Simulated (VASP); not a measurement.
# SrCl2: shear stress against shear

SrCl2 (fluorite, Fm-3m, 27.617 Å³/atom and stress up to 0.09 GPa in the relaxed cell, cube axes along x, y and z) under an engineering shear γ in the xy plane. PBEsol in VASP (plane waves, PAW), 480 eV, 8×8×8 Γ-centred mesh, Gaussian smearing 0.05 eV; ions are relaxed, or left where forces stay under 0.02 eV/Å, within the symmetry of each cell. Stress is positive for a compressed cell.

Here s stands for strain and y for shear stress.

| strain (%) | shear stress (GPa) |
|---|---|
| 0.00 | 0.00 |
| 0.50 | -0.06 |
| 1.00 | -0.11 |
| 1.50 | -0.15 |
| 3.00 | ? |

Problem. Using a straight line, estimate the missing y at s = 3.00 from the other rows, showing the fit.

Solution. Means: s 0.75000, y -0.080. About the means, the sum of products is -0.12500 and the sum of squares of s is 1.2500; the slope is their ratio. Least squares gives y = -0.005 - 0.1000·s. Residuals (row less fit): 0.005, -0.005, -0.005, 0.005; standard error 0.007 (degrees of freedom: 2). The slope gives the elastic constant C44 = 10.0 ± 0.6 GPa (± standard error of the fit, which holds the terms cut off). At the withheld row, y = -0.005 - 0.1000 × 3.0 = -0.305 GPa. The calculation gives -0.30 GPa, 0.005 GPa above the prediction (1.7 % of the range of y in the table). The row lies outside the fitted rows, so this is an extrapolation. From the scatter of the fitted rows alone, a prediction at this place has a standard error of 0.016 GPa, so the miss is 0.3 times that.

Rows are the converged runs of the series near zero and its far end, less any whose ions stayed unrelaxed beside relaxed ones; series whose fitted rows scatter by over a few per cent of the range, as at a crossing or softening among them, aren't shown in this form. Most that stay on the fit to the last digits aren't either.
